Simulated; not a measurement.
The reference is AlBiO3 in the cubic perovskite structure (space group Pm-3m, No. 221; a = 3.7535 Å; a cell from a computed database, its experimental status unchecked).

The change: every lattice vector is shortened by 3.17 %, atoms relaxed at fixed cell.

Levels (PAW): PBEsol (420 eV, no SOC); HSE06 (420 eV, no spin-orbit coupling).

The geometry is relaxed with PBEsol.

* **PBEsol lowest conduction level above the VBM at special points**: X 1.91 eV; M 3.69 eV; R 7.12 eV; Γ 7.73 eV

Predict the lowest conduction level above the VBM at special points from HSE06.

The lowest conduction level above the VBM at special points goes from X 1.91 eV; M 3.69 eV; R 7.12 eV; Γ 7.73 eV to X 3.02 eV; M 4.90 eV; R 8.65 eV; Γ 9.28 eV.

Single points use the geometry relaxed with PBEsol. HSE06 was sampled on its mesh, a few special points and the semilocal edge points, so its gap is an upper bound. The levels and masses belong to the bands next to the band gap. The cells carry an imposed strain or load. Stability against distortions was not tested. Many cubic perovskites are stable only at high temperature; tilts and polar distortions were not tested.
